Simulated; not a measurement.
The starting structures come from a database of crystals and need not be the phases stable at ambient conditions.

Evanescent states of Al$_{5}$C$_{3}$N (P6_3mc, not sure to be the ambient phase, 18 atoms a cell, 11.5 Å³ an atom, -3 GPa at this level) along the normal of (101)

Computed with PBEsol (plane waves, PAW).

The gap is the functional's own. No spin-orbit coupling. Mid-gap values are interpolated on the energy grid.

Energies count from the valence-band top; κ is the least over a 10×2 mesh across the current.

| E (eV) | κ (1/Å) | where |
|---|---|---|
| 0.03 | 0.048 | Γ |
| 0.09 | 0.081 | Γ |
| 0.15 | 0.103 | Γ |
| 0.21 | ___ | Γ |
| 0.27 | ___ | Γ |
| 0.33 | ___ | Γ |
| 0.39 | ___ | off Γ |
| 0.45 | ___ | off Γ |
| 0.51 | ___ | off Γ |
| 0.57 | ___ | off Γ |
| 0.63 | 0.091 | off Γ |
| 0.69 | 0.071 | off Γ |
| 0.75 | 0.039 | off Γ |

What belongs in the gaps?


- 0.21, κ (1/Å): 0.121
- 0.27, κ (1/Å): 0.135
- 0.33, κ (1/Å): 0.148
- 0.39, κ (1/Å): 0.141
- 0.45, κ (1/Å): 0.131
- 0.51, κ (1/Å): 0.120
- 0.57, κ (1/Å): 0.107
